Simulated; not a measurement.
**Parameter sweep on Ga (Cmce, 4 atoms in the cell)**

```xyz
4
Lattice="2.1620 -3.7063 0.0000 2.1620 3.7063 0.0000 0.0000 0.0000 4.4443" Properties=species:S:1:pos:R:3 pbc="T T T"
Ga     2.1620    -1.1541     1.8462
Ga     2.1620     1.1541     2.5982
Ga     2.1620    -2.5522     4.0684
Ga     2.1620     2.5522     0.3760
```

Base run A: PBE, PAW files, self-consistent single point.

Its settings: basis.ecutwfc = 420 eV; kpoints.mp_grid.grid = 6 6 5; hamiltonian.xc = pbe; hamiltonian.pseudopotentials = {kind: paw} (the program's default PAW files); scf.occupations.method = methfessel_paxton; scf.occupations.width = 0.05 eV.

The starting cell comes from a database of computed structures (which also holds hypothetical and non-ambient phases and stackings), without a prior relaxation at this level. Its lattice was rescaled by a random factor within 2.5 % of one. In the base run, with a pressure of about 9 GPa the cell is away from its equilibrium volume at this level. The program's pressure includes its estimate of the finite-basis (Pulay) stress.

ΔF is the free energy per atom less that of run A. 

Run A gave: pressure (GPa) 9.00; largest force (eV/Å) 0.061; k-points 39.

Runs:
- B: kpoints.mp_grid.grid, kpoints.mp_grid.shift = 4 4 3, default
- C: kpoints.mp_grid.grid, kpoints.mp_grid.shift = 4 4 3, 0.5 0.5 0.5
- D: kpoints.mp_grid.grid, kpoints.mp_grid.shift = 4 4 4, default
- E: kpoints.mp_grid.grid, kpoints.mp_grid.shift = 4 4 4, 0.5 0.5 0.5
- F: kpoints.mp_grid.grid, kpoints.mp_grid.shift = 5 5 4, default
- G: kpoints.mp_grid.grid, kpoints.mp_grid.shift = 5 5 4, 0.5 0.5 0.5
- H: kpoints.mp_grid.grid, kpoints.mp_grid.shift = 6 6 5, 0.5 0.5 0.5
- I: kpoints.mp_grid.grid, kpoints.mp_grid.shift = 6 6 5, 0 0 0.5

Run I only shifts the k-mesh of run A along the third axis, yet the free energy goes down by 6.0 meV/atom, the pressure goes from 9.00 to 8.86 GPa and the largest force goes from 0.061 to 0.023 eV/Å. These changes are k-point sampling error, not physics: the 6 6 5 mesh isn't converged to this level for this metal, so run A is no converged reference for the other rows.

```tsv
run	ΔF (meV/atom)	pressure (GPa)	largest force (eV/Å)	k-points
A	0.00	9.00	0.061	39
B	-22.7	8.93	0.062	14
C	7.2	9.22	0.110	12
D	-14.4	8.82	0.078	21
E	-11.4	9.06	0.051	12
F	-20.7	8.81	0.035	27
G	-2.9	8.81	0.083	18
H	-0.27	8.83	0.045	36
I	-6.0	8.86	0.023	39
```

Keys are those of the program.
